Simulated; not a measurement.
We consider cubic perovskite RbZnF3, described by LDA+SOC (PAW).

Settings: plane-wave cutoff 520 eV, 8×8×8 k mesh, Fermi–Dirac smearing 0.01 eV, PAW data made under PBE.

Cell (measured lattice):

```
CELL_PARAMETERS angstrom
      4.12200     0.00000     0.00000
      0.00000     4.12200     0.00000
      0.00000     0.00000     4.12200
ATOMIC_POSITIONS crystal
  Rb 0.00000 0.00000 0.00000
  Zn 0.50000 0.50000 0.50000
  F  0.50000 0.00000 0.50000
  F  0.00000 0.50000 0.50000
  F  0.50000 0.50000 0.00000
```

Q: Predict the band gap and smallest direct gap on the k points sampled.

A: 
- band gap = 3.60 eV (indirect)
- smallest direct gap on the k points sampled = 4.92 eV

Note: cell and atoms aren't relaxed at this level (pressure -5.6 GPa).

Computed values are for the static lattice.

The program is a quantum-chemistry and plane-wave code.
